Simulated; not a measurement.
Base system: SnSe in the GeS type structure (space group Pnma, No. 62; a = 11.230 Å, b = 4.112 Å, c = 4.237 Å). Axes: x, y, z lie along a, b, c of the conventional cell.

Modification: compressive biaxial strain of 0.72 % in the plane normal to [001], as in epitaxy on a mismatched substrate; the out-of-plane cell vector and the atoms relax.

Levels (PAW): PBEsol-D3(BJ) (420 eV, no SOC); HSE06 (420 eV, no spin-orbit coupling).

The geometry is relaxed with PBEsol-D3(BJ).

```
Item                      Value
----------------------  -------
PBEsol-D3(BJ) band gap  0.23 eV
```

What does HSE06 give at this geometry for the band gap?

The band gap increases by 0.314 eV to 0.55 eV.

Single points use the geometry relaxed with PBEsol-D3(BJ). HSE06 gaps are upper bounds (no full band path). No phonon test of stability was made. The D3 term's C6 switches between coordination references near this geometry, which can add small steps to energies. The zero or small gap of SnSe can change with the level of theory.
